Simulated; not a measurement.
Take PbF2 in the fluorite structure (space group Fm-3m, No. 225; a = 6.001 Å) as the base. Axes: x, y, z lie along the cube axes.

The values are results of PBE/PAW, without spin-orbit coupling, not measurements.

Base values:

| Quantity | Result |
|---|---|
| Band gap | 4.42 eV |
| Volume per atom | 18.01 Å³ |

It is then changed as follows: compressive biaxial strain of 2.50 % in the plane normal to [001], as in epitaxy on a mismatched substrate; the out-of-plane cell vector and the atoms relax.

Task: What happens to the band gap and volume per atom?

Result: The band gap drops by 0.14 eV, from 4.42 eV to 4.28 eV; the volume per atom decreases by 0.47 Å³, from 18.01 Å³ to 17.54 Å³.

With Pb present, leaving out spin-orbit coupling can change the band edges. Whether these cells are dynamically stable was not tested.
